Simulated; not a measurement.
Nb2O5 (C2/m, No. 12, 7 atoms in the cell; start mp-1595): bulk modulus by level of theory

No measured value is used here.

```json
[
 {"level (code)": "LDA", "value (GPa)": "184", "cell (Å³/atom)": "13.56"},
 {"level (code)": "PBEsol", "value (GPa)": "159", "cell (Å³/atom)": "13.90"},
 {"level (code)": "r²SCAN", "value (GPa)": "[?]", "cell (Å³/atom)": "14.03"}
]
```

Question: Some entries are withheld; supply them.

Answer: 
- r²SCAN, value (GPa): 153

LDA, PBEsol, r²SCAN: the bulk modulus is −V dP/dV from two relaxed cells at ±2 % in volume. LDA, PBEsol, r²SCAN: the relaxation could not lower the start's symmetry, so the cell can be a saddle point above a distorted one. Each level is taken at its own relaxed cell. Cutoffs differ between the levels. The program's density-functional and Hartree–Fock values are scalar-relativistic unless marked +SOC, with PAW data made under PBE.

A start named mp-… is a Materials Project structure, which need not be a measured phase.
